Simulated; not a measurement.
SrCl2: band gap against strain

SrCl2 (fluorite, Fm-3m, 29.089 Å³/atom at rest) under an equal strain ε in the (001) plane with the normal axis free, as in a coherent film. PBE in a plane-wave DFT program (PAW, default set), 420 eV, 8×8×8 Γ-centred mesh, Fermi-Dirac smearing 0.05 eV; ions are relaxed within the symmetry of each cell. Gaps are the smallest over the k-mesh and a band path, without spin-orbit coupling; in all rows the valence edge lies at about 0.9 Å⁻¹ from Γ and the conduction edge at Γ.

Here s stands for strain and Eg for gap.

```
strain (%)  gap (eV)
----------  --------
0.00            5.24
0.50            5.18
1.00            5.11
1.50            5.05
3.00               ?
```

Problem. Fit Eg against s with a straight line, and predict the withheld value at s = 3.00.

Solution. Means: s 0.75000, Eg 5.145. About the means, the sum of products is -0.16000 and the sum of squares of s is 1.2500; the slope is their ratio. Least squares gives Eg = 5.241 - 0.1280·s. Residuals (row less fit): -0.001, 0.003, -0.003, 0.001; standard error 0.003 (degrees of freedom: 2). Over these rows the gap moves by -13 ± 0.3 eV per unit strain. At the withheld row, Eg = 5.241 - 0.1280 × 3.0 = 4.857 eV. The calculation gives 4.85 eV, 0.007 eV below the prediction (1.8 % of the range of Eg in the table). The row lies outside the fitted rows, so this is an extrapolation. The fitted rows scatter only by rounding.

Rows are the converged runs of the series near zero and its far end; series whose fitted rows scatter by over a few per cent of the range, as at a crossing or softening among them, aren't shown in this form. Most that stay on the fit to the last digits aren't either.
